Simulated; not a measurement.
**BH3 adsorbed on different surfaces**

All values below come from PBE-D3(BJ) (plane waves to 420 eV, PAW). Energies are static, against the free molecule and the relaxed surface, one molecule a surface cell, each from one prepared geometry; negative means bound. Cells are small and meshes coarse, so shifts of a tenth of an eV are possible. Spin was allowed only where an open shell was expected (on metallic slabs mostly not); no spin-orbit coupling or Hubbard U.

```tsv
surface	adsorption energy (eV)	of which D3 dispersion (eV)
beta-cristobalite SiO2(100) with geminal silanols	-1.12	-0.24
C(100)-2x1:H	-0.37	-0.23
C(111):H	-0.40	-0.25
alpha-Al2O3(0001), fully hydroxylated	-1.02	-0.28
Si(111):Cl	-0.20	-0.17
wurtzite AlN(10-10)	-2.78	-0.32
```

### Question
By what factor does the residence time at 373 K on the strongest binder exceed that on the weakest, for equal prefactors?

### Answer
Residence times go as exp(-E_ads / kT) with kT = 0.0321 eV, so the ratio is exp((2.78 - 0.20) / 0.0321) = about 10^34.9, for wurtzite AlN(10-10) over Si(111):Cl.

Here BH3 is the monomer. The cristobalite slab is an idealised model of a hydroxylated silica surface, not a relaxed bulk phase.
